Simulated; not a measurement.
# NbP under a change: P on a Nb site (antisite), symmetric start

The reference is a 16-atom supercell of NbP (space group I4_1md, No. 109; a = 3.320 Å, c = 11.288 Å) at its relaxed geometry.

Perturbation: one Nb atom is replaced by P, atoms relaxed at fixed cell.

Method: DFT with PBEsol, PAW potentials and a 420 eV plane-wave cutoff, no spin-orbit coupling. k-mesh 6×6×6 (Γ-centred); smearing 0.05 eV (Fermi–Dirac).

```json
{
  "pressure": "1.5 GPa (base 0.0 GPa)",
  "energy_gained_by_relaxation": "0.65 eV",
  "largest_displacement_of_a_host_atom_from_its_site_in_the_perfect_cell": "about 0.1 Å"
}
```

Final structure:

```yaml
crystal:
  lattice:
    - [-1.66024, 1.66024, 5.64375]
    - [6.64097, 0.00000, 0.00000]
    - [0.00000, 6.64097, 0.00000]
  atoms:
    - { symbol: P, position: [0.88333, 0.46274, 0.50476] }
    - { symbol: Nb, position: [0.01180, 0.00442, 0.50195] }
    - { symbol: Nb, position: [0.00527, 0.50274, 0.00457] }
    - { symbol: Nb, position: [0.01036, 0.00301, 0.99535] }
    - { symbol: Nb, position: [0.50157, 0.12588, 0.12972] }
    - { symbol: Nb, position: [0.51293, 0.63140, 0.12217] }
    - { symbol: Nb, position: [0.50464, 0.12843, 0.62027] }
    - { symbol: Nb, position: [0.51543, 0.62784, 0.62267] }
    - { symbol: P, position: [0.83887, 0.21061, 0.79634] }
    - { symbol: P, position: [0.85037, 0.70924, 0.79123] }
    - { symbol: P, position: [0.83408, 0.19609, 0.28791] }
    - { symbol: P, position: [0.84374, 0.72145, 0.28827] }
    - { symbol: P, position: [0.34124, 0.34239, 0.91613] }
    - { symbol: P, position: [0.34625, 0.83137, 0.91459] }
    - { symbol: P, position: [0.32797, 0.33658, 0.41933] }
    - { symbol: P, position: [0.32815, 0.82982, 0.42073] }
```

Cost of the whole job for the changed cell (relaxation, final SCF and bands): very roughly 40 core-minutes.

In so small a cell the defect repeats every few ångströms: this is an ordered compound, not a dilute defect. The antisite P started on the ideal Nb site and relaxed well away from it; the defect cell has no symmetry (P1) that could hold it in place. All final runs are without spin polarisation. The defect cell is not spin-polarised.
